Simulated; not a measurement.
A 64-atom cell of Zn(S,Se) started in the zinc blende structure, site fractions S 0.750, Se 0.250, short-range order 0.00 among the nearest mixed sites of the first mixed sublattice (0 is random, a negative value favours unlike neighbours), space group P1 at the end. The mixed sublattice has 32 sites.

The mixing enthalpy is taken against the end members in the zinc blende type, relaxed in the same cell and mesh.

Computed with PBE (plane waves to 420 eV, PAW). Scalar-relativistic, without spin–orbit coupling; PBE gaps are too small against experiment. Its k-point mesh 2×2×2 shifted by 0.5, 0.5, 0.5, Fermi–Dirac width 0.01 eV.

```csv
cell,energy at zero smearing (eV),PBE gap (eV)
ZnS,-135127.498,2.009
ZnSe,-281265.177,1.151
Zn4S3Se,-171661.496,1.724
```

### Question
Work out the mixing enthalpy per mixed site and the interaction parameter Ω of a regular solution, and the gap bowing b.

### Answer
With x = 8/32 of the second end member, ΔH = [-171661.496 − 24/32 × (-135127.498) − 8/32 × (-281265.177)] / 32 = 13.2 meV against the separate end members. Ω = ΔH / x(1 − x) = 70 meV, which puts the top of the miscibility gap of this model at Ω / 2k = 410 K. b = [24/32 × 2.009 + 8/32 × 1.151 − 1.724] / x(1 − x) = 0.38 eV, from this one cell.
